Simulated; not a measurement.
A (111) superlattice of 4 double layers of ZnSe and 5 of ZnTe (both in the zinc blende type), in-plane lattice that of ZnTe; the cell holds Zn9Se4Te5. The layers are 12.7 Å (ZnSe) and 17.8 Å (ZnTe) thick, and the averaged potential energy of an electron has a slope of -2.4 MV/cm × e in ZnSe.

Computed with PBE (plane waves to 420 eV, PAW). Spin–orbit coupling is left out. Its k-point mesh 6×6×1, Fermi–Dirac width 0.01 eV.

Q: What slope does periodicity ask of ZnTe, and what drop builds up across ZnSe?

A: The potential must return over a period, so the slope in ZnTe is −(-2.4) × 12.7 / 17.8 = +1.7 MV/cm × e if the steps at the two interfaces cancel; the supercell shows +1.6. The drop across ZnSe is 0.30 eV.
